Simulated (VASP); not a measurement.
Zr: stress against strain

Zr (hcp, P6_3/mmc, 23.355 Å³/atom and stress up to 0.27 GPa in the relaxed cell, c along z) under a strain ε along a direction in the basal plane (axis x), the other axes held. PBE in VASP (plane waves, PAW), 480 eV, 18×18×10 Γ-centred mesh, Methfessel-Paxton smearing 0.10 eV; ions are relaxed, or left where forces stay under 0.02 eV/Å, within the symmetry of each cell. Stress is positive for a compressed cell.

Here s stands for strain and y for stress xx.

| strain (%) | stress xx (GPa) |
|---|---|
| -1.50 | 2.55 |
| -1.00 | 1.76 |
| -0.50 | 1.03 |
| 0.00 | 0.27 |
| 0.50 | -0.47 |
| 1.00 | -1.13 |
| 1.50 | -1.80 |
| 3.00 | ? |

Taking a straight line for y over the 7 complete rows: Means: s 0, y 0.316. About the means, the sum of products is -10.165 and the sum of squares of s is 7.0000; the slope is their ratio. Least squares gives y = 0.316 - 1.4521·s. Residuals (row less fit): 0.056, -0.008, -0.012, -0.046, -0.060, 0.006, 0.062; standard error 0.051 (degrees of freedom: 5). The slope gives the elastic constant C11 = about 150 GPa.

Problem. Predict the withheld y at s = 3.00 from the fit, and compare with the calculation.

Solution. y = 0.316 - 1.4521 × 3.0 = -4.040 GPa. The calculation gives -3.68 GPa, 0.360 GPa above the prediction (5.8 % of the range of y in the table with this row filled in). The row lies outside the fitted rows, so this is an extrapolation. From the scatter of the fitted rows alone, a prediction at this place has a standard error of 0.079 GPa, so the miss is 4.6 times that.

A polynomial of degree 2 through the 12 other runs of the series gives -3.71 there, so most of the miss is curvature that the fit leaves out. In a metal these values are sensitive to mesh and smearing; energies are taken to zero smearing, stresses follow the free energy. The runs aren't spin-polarised. Rows are the converged runs of the series near zero and its far end; series whose fitted rows scatter by over a few per cent of the range, as at a crossing or softening among them, aren't shown in this form, nor equations of state whose B0' disagrees with the runs' pressures. Most that stay on the fit to the last digits aren't either.
